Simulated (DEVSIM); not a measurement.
Structure: Co/ZrO2/SiO2/p-Si capacitor, at 300 K.

| layer (left to right) | material | thickness (nm) | Na (cm⁻³) |
|---|---|---|---|
| 1 | ZrO2 | 5.90 | - |
| 2 | SiO2 | 0.740 | - |
| 3 | Si | 9600 | 3.6e15 |

Metal gate on the left, work function 5 eV. Fixed charge at the semiconductor interface -2.25e12 cm⁻² (in units of +e); no interface traps.

The device is made up for the run: typed textbook-type constants, with dimensions and the other settings drawn at random. Values at 300 K.

| parameter | ZrO2 | SiO2 | Si |
|---|---|---|---|
| gap (eV) | 5.7 | 9 | 1.124 |
| affinity (eV) | 2.6 | 0.9 | 4.05 |
| permittivity | 25 | 3.9 | 11.7 |
| Nc (cm⁻³) | - | - | 2.86e19 |
| Nv (cm⁻³) | - | - | 3.1e19 |

Model (solved in DEVSIM): 1D Poisson equation in equilibrium, Boltzmann statistics, complete ionisation; no quantum confinement or tunnelling. Metal contacts follow the ideal Schottky-Mott rule: no Fermi-level pinning, no interface dipoles.

Task: Give the band bending (positive: bands bend down) and minority sheet density.

Result: 
| Vg (V) | ψs (V) | minority carriers (cm⁻²) |
|---|---|---|
| -0.2 | -0.225 | < 1e8 |
| 0.1 | -0.111 | < 1e8 |
| 0.4 | 0.160 | < 1e8 |
| 0.7 | 0.456 | < 1e8 |
| 1 | 0.746 | 8.4e10 |
| 1.3 | 0.877 | 2.3e12 |
